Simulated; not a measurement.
A structure of BaSnO3/LaScO3 cubic perovskite (001) superlattice Ba5La3Sc4Sn4O24 on BaSnO3, with like interfaces (LaScO3 held in this type, which need not be the stable form; untilted and non-polar, as the cell's symmetry holds it, where a distortion can lie lower) off equilibrium:

```
CELL_PARAMETERS angstrom
      4.17602     0.00000     0.00000
      0.00000     4.17602     0.00000
      0.00000     0.00000    32.75584
ATOMIC_POSITIONS crystal
  Ba 0.00000 0.00000 0.00000
  O  0.50000 0.50000 0.00000
  Sn 0.50000 0.50000 0.06374
  O  0.50000 0.00000 0.06374
  O  0.00000 0.50000 0.06374
  Ba 0.00000 0.00000 0.12749
  O  0.50000 0.50000 0.12749
  Sn 0.50000 0.50000 0.19123
  O  0.50000 0.00000 0.19123
  O  0.00000 0.50000 0.19123
  Ba 0.00000 0.00000 0.25498
  O  0.50000 0.50000 0.25498
  Sn 0.50000 0.50000 0.31872
  O  0.50000 0.00000 0.31872
  O  0.00000 0.50000 0.31872
  Ba 0.00000 0.00000 0.38247
  O  0.50000 0.50000 0.38247
  Sn 0.50000 0.50000 0.44621
  O  0.50000 0.00000 0.44621
  O  0.00000 0.50000 0.44621
  Ba 0.00000 0.00000 0.50996
  O  0.50000 0.50000 0.50996
  Sc 0.50000 0.50000 0.57228
  O  0.50000 0.00000 0.57228
  O  0.00000 0.50000 0.57228
  La 0.00000 0.00000 0.63318
  O  0.50000 0.50000 0.63318
  Sc 0.50000 0.50000 0.69408
  O  0.50000 0.00000 0.69408
  O  0.00000 0.50000 0.69408
  La 0.00000 0.00000 0.75498
  O  0.50000 0.50000 0.75498
  Sc 0.50000 0.50000 0.81588
  O  0.50000 0.00000 0.81588
  O  0.00000 0.50000 0.81588
  La 0.00000 0.00000 0.87678
  O  0.50000 0.50000 0.87678
  Sc 0.50000 0.50000 0.93768
  O  0.50000 0.00000 0.93768
  O  0.00000 0.50000 0.93768
```

The numbers are results of PBE (plane waves to 420 eV, PAW), not measurements. Spin–orbit coupling is left out. Its k-point mesh 9×9×1, Fermi–Dirac width 0.05 eV.

What forces act on the atoms (eV/Å, in the order given), and what is the pressure?


| atom | Fx | Fy | Fz |
|---|---|---|---|
| Ba1 | 0.000 | 0.000 | -0.105 |
| O2 | 0.000 | 0.000 | 1.348 |
| Sn3 | 0.000 | 0.000 | -0.488 |
| O4 | 0.000 | 0.000 | 0.132 |
| O5 | 0.000 | 0.000 | 0.132 |
| Ba6 | 0.000 | 0.000 | -0.083 |
| O7 | 0.000 | 0.000 | 0.130 |
| Sn8 | 0.000 | 0.000 | -0.041 |
| O9 | 0.000 | 0.000 | 0.018 |
| O10 | 0.000 | 0.000 | 0.018 |
| Ba11 | 0.000 | 0.000 | 0.000 |
| O12 | 0.000 | 0.000 | 0.000 |
| Sn13 | 0.000 | 0.000 | 0.041 |
| O14 | 0.000 | 0.000 | -0.018 |
| O15 | 0.000 | 0.000 | -0.018 |
| Ba16 | 0.000 | 0.000 | 0.083 |
| O17 | 0.000 | 0.000 | -0.130 |
| Sn18 | 0.000 | 0.000 | 0.488 |
| O19 | 0.000 | 0.000 | -0.132 |
| O20 | 0.000 | 0.000 | -0.132 |
| Ba21 | 0.000 | 0.000 | 0.105 |
| O22 | 0.000 | 0.000 | -1.348 |
| Sc23 | 0.000 | 0.000 | -0.841 |
| O24 | 0.000 | 0.000 | 1.029 |
| O25 | 0.000 | 0.000 | 1.029 |
| La26 | 0.000 | 0.000 | -0.566 |
| O27 | 0.000 | 0.000 | 0.017 |
| Sc28 | 0.000 | 0.000 | -0.063 |
| O29 | 0.000 | 0.000 | 0.078 |
| O30 | 0.000 | 0.000 | 0.078 |
| La31 | 0.000 | 0.000 | 0.000 |
| O32 | 0.000 | 0.000 | 0.000 |
| Sc33 | 0.000 | 0.000 | 0.063 |
| O34 | 0.000 | 0.000 | -0.078 |
| O35 | 0.000 | 0.000 | -0.078 |
| La36 | 0.000 | 0.000 | 0.566 |
| O37 | 0.000 | 0.000 | -0.017 |
| Sc38 | 0.000 | 0.000 | 0.841 |
| O39 | 0.000 | 0.000 | -1.029 |
| O40 | 0.000 | 0.000 | -1.029 |

Pressure: -0.79 GPa.
